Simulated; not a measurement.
# B on the P site (B_P) (zinc-blende BP host)

The numbers are results of PBE, PAW (plane waves to 420 eV), not measurements. The supercell holds 64 host sites (2×2×2 repeats of the unit cell), with a 2×2×2 shifted k-point sampling for the final energies. Site at the start: the P site. Finite-size correction: monopole term and site-potential alignment. Dielectric constants: PBE linear response of the host. Host gap at this level: 1.25 eV. A cell of this size leaves errors of a few tenths of an eV. The semilocal functional narrows the gap, so deep levels can fall outside it. Spin–orbit coupling is left out. Each state is the lowest found from its start.

Formation energies E_f are given with the Fermi level at the valence-band maximum. Chemical conditions: B-rich (Δμ(B) = -0.24 eV, Δμ(P) = -0.61 eV, bounded by B6P (R-3m), also written B12P2; only phases computed here count, gases as isolated molecules at 0 K); P-rich (Δμ(B) = -0.86 eV, Δμ(P) = 0.00 eV; only phases computed here count, gases as isolated molecules at 0 K). Reference phases: B: alpha boron, P: black phosphorus.

```json
[
 {"charge": "+1*", "moment (μB)": "quenched", "largest move off a lattice site (Å)": "0.14", "image correction with alignment (eV)": "–", "E_f, B-rich (eV)": "–", "E_f, P-rich (eV)": "–"},
 {"charge": "0†", "moment (μB)": "not spin-polarised", "largest move off a lattice site (Å)": "0.15", "image correction with alignment (eV)": "0.00", "E_f, B-rich (eV)": "3.02", "E_f, P-rich (eV)": "4.25"},
 {"charge": "−1†", "moment (μB)": "fractional", "largest move off a lattice site (Å)": "0.15", "image correction with alignment (eV)": "0.43", "E_f, B-rich (eV)": "–", "E_f, P-rich (eV)": "–"},
 {"charge": "−2", "moment (μB)": "not spin-polarised", "largest move off a lattice site (Å)": "0.15", "image correction with alignment (eV)": "1.20", "E_f, B-rich (eV)": "3.79", "E_f, P-rich (eV)": "5.02"}
]
```

* At this level the carrier isn't localised at the defect: at charge +1 holes occupy the valence band. Such a state is shallow or no state of the defect, and this cell gives it no level.

† Not settled in this cell, so no level is given: charge 0: carriers not clearly localised, and only a start without a moment was run, so a triplet could lie lower; charge −1: fractional moment, a level filled in part, carriers not clearly localised.

Starting moments that weren't kept: charge +1 began with 1 μB and ended with 0.0; charge −1 began with 1 μB and ended with 0.5.

Flagged in the runs: a doubtful potential alignment.
